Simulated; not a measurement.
Start of a relaxation of (MgTe)12/(CdSe)3 zinc blende (111) superlattice on MgTe (MgTe and CdSe held in this type, which need not be the stable form):

```
CELL_PARAMETERS angstrom
      4.60327     0.00000     0.00000
     -2.30163     3.98654     0.00000
      0.00000     0.00000    55.49491
ATOMIC_POSITIONS crystal
  Mg 0.00000 0.00000 0.00000
  Te 0.00000 0.00000 0.05080
  Mg 0.33333 0.66667 0.06773
  Te 0.33333 0.66667 0.11852
  Mg 0.66667 0.33333 0.13546
  Te 0.66667 0.33333 0.18625
  Mg 0.00000 0.00000 0.20318
  Te 0.00000 0.00000 0.25398
  Mg 0.33333 0.66667 0.27091
  Te 0.33333 0.66667 0.32171
  Mg 0.66667 0.33333 0.33864
  Te 0.66667 0.33333 0.38944
  Mg 0.00000 0.00000 0.40637
  Te 0.00000 0.00000 0.45716
  Mg 0.33333 0.66667 0.47409
  Te 0.33333 0.66667 0.52489
  Mg 0.66667 0.33333 0.54182
  Te 0.66667 0.33333 0.59262
  Mg 0.00000 0.00000 0.60955
  Te 0.00000 0.00000 0.66035
  Mg 0.33333 0.66667 0.67728
  Te 0.33333 0.66667 0.72807
  Mg 0.66667 0.33333 0.74501
  Te 0.66667 0.33333 0.79580
  Cd 0.00000 0.00000 0.81207
  Se 0.00000 0.00000 0.85889
  Cd 0.33333 0.66667 0.87449
  Se 0.33333 0.66667 0.92131
  Cd 0.66667 0.33333 0.93691
  Se 0.66667 0.33333 0.98373
```

Level of theory: PBE (plane waves to 420 eV, PAW). No spin–orbit coupling. Its k-point mesh 6×6×1, Fermi–Dirac width 0.01 eV.

Held fixed: cell quantities a, b, angles; free forces relaxed under 0.02 eV/Å.

**Question.** What does it relax into, and how much energy is released?

**Answer.** The energy falls by 0.180 eV, and the end has space group P3m1, which the start had and the run cannot lower.

```
CELL_PARAMETERS angstrom
      4.60327     0.00000     0.00000
     -2.30163     3.98654     0.00000
      0.00000     0.00000    55.34943
ATOMIC_POSITIONS crystal
  Mg 0.00000 0.00000 0.99844
  Te 0.00000 0.00000 0.04941
  Mg 0.33333 0.66667 0.06634
  Te 0.33333 0.66667 0.11729
  Mg 0.66667 0.33333 0.13427
  Te 0.66667 0.33333 0.18522
  Mg 0.00000 0.00000 0.20220
  Te 0.00000 0.00000 0.25314
  Mg 0.33333 0.66667 0.27011
  Te 0.33333 0.66667 0.32104
  Mg 0.66667 0.33333 0.33799
  Te 0.66667 0.33333 0.38891
  Mg 0.00000 0.00000 0.40585
  Te 0.00000 0.00000 0.45675
  Mg 0.33333 0.66667 0.47368
  Te 0.33333 0.66667 0.52457
  Mg 0.66667 0.33333 0.54149
  Te 0.66667 0.33333 0.59238
  Mg 0.00000 0.00000 0.60930
  Te 0.00000 0.00000 0.66019
  Mg 0.33333 0.66667 0.67711
  Te 0.33333 0.66667 0.72801
  Mg 0.66667 0.33333 0.74486
  Te 0.66667 0.33333 0.79576
  Cd 0.00000 0.00000 0.81407
  Se 0.00000 0.00000 0.86255
  Cd 0.33333 0.66667 0.87603
  Se 0.33333 0.66667 0.92466
  Cd 0.66667 0.33333 0.93837
  Se 0.66667 0.33333 0.98704
```
